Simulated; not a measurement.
Take ZnSe in the zinc blende structure (space group F-43m, No. 216; a = 5.634 Å) as the base.

The other end (x = 1) is CdSe in the zinc blende structure (space group F-43m, No. 216): 28.12 Å³/atom, gap 0.48 eV.

Calculations: DFT with PBEsol, PAW potentials and a 420 eV plane-wave cutoff, no spin-orbit coupling.

For the base:

```
Quantity                             Value
---------------------  -------------------
Valence-band top at Γ  0.00, 0.00, 0.00 eV
```

Perturbation: a fraction x = 0.75 of the Zn sites is given to Cd, ordered in a cell of 8 atoms (starting symmetry I-42m) and fully relaxed.

Tabulated Pauling electronegativity and covalent radius: Zn 1.65, 1.22 Å; Cd 1.69, 1.44 Å.

Starting cell:

```
CELL_PARAMETERS angstrom
      0.00000    -5.97600     0.00000
      0.00000     0.00000    -5.97600
      5.97600     2.98800     2.98800
ATOMIC_POSITIONS crystal
  Se 0.62500 0.62500 0.75000
  Se 0.12500 0.12500 0.75000
  Se 0.37500 0.87500 0.25000
  Se 0.87500 0.37500 0.25000
  Cd 0.00000 0.00000 0.00000
  Zn 0.50000 0.50000 0.00000
  Cd 0.75000 0.25000 0.50000
  Cd 0.25000 0.75000 0.50000
```

Question: What does the calculation give for the valence-band top at Γ and mean first-shell distances after the change?

Answer: The valence-band top at Γ (three highest levels, from the VBM) goes from 0.00, 0.00, 0.00 eV to 0.00, 0.00, -0.03 eV; the mean first-shell distances amounts to Zn–Se 2.449 Å (end compound 2.439 Å), Cd–Se 2.631 Å (end compound 2.634 Å).

These are small ordered cells, not random alloys; other orderings at the same x differ. Gaps are Kohn–Sham eigenvalue differences; semilocal functionals usually give less than the measured gap. No phonon test of stability was made.
